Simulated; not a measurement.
The parent structure is KF in the rock salt structure (space group Fm-3m, No. 225; a = 5.421 Å). Axes: x, y, z lie along the cube axes.

(Cell as relaxed with PBE.)

Levels (PAW): PBE (420 eV, no spin-orbit coupling); r2SCAN (500 eV, no spin-orbit coupling).

Each level relaxes its own structure.

```tsv
base	PBE	r2SCAN
volume per atom	19.91 Å³	18.80 Å³
lattice parameter a	5.421 Å	5.318 Å
band gap	5.96 eV	6.91 eV
```

Now apply this change: biaxial strain +4.39 %, plane normal [111], relaxed out of plane (Cartesian); in-plane vectors clamped, the third vector and the atoms free.

```
quantity                 PBE  r2SCAN
-------------------  -------  ------
out-of-plane strain  -3.82 %       ?
band gap             5.66 eV       ?
```

Task: Predict the r2SCAN column.

Result: 
- out-of-plane strain, r2SCAN: -4.93 %
- band gap, r2SCAN: 6.64 eV

PBE's out-of-plane strain lies 1.11 % above r2SCAN's; PBE's band gap lies 0.986 eV below r2SCAN's. Neither level is exact; r2SCAN is the comparison here, not a measurement.

Whether these cells are dynamically stable was not tested.
